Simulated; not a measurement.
## The (31-42) surface of hcp Ru in its 1x1 cell, outermost plane spacing 0.21 Å in the ideal cut

Computed with PBE (plane waves to 420 eV, PAW).

Slab: 34 atoms, 10.2 Å thick at the start (thin: gaps and levels are the slab's own); k 6x6x1, smearing 0.1 eV, dipole-corrected; all atoms relaxed; held to the start's symmetry, so lower structures may exist; no spin, no spin-orbit, no U.

```json
{
  "surface energy (mean of both faces)": "3.25 J/m^2",
  "surface_energy_before_relaxation": "3.38 J/m²",
  "work_function_of_the_top_face": "4.55 eV",
  "energy_released_by_relaxation": "0.73 eV",
  "cost": "very roughly 90 core-minutes"
}
```
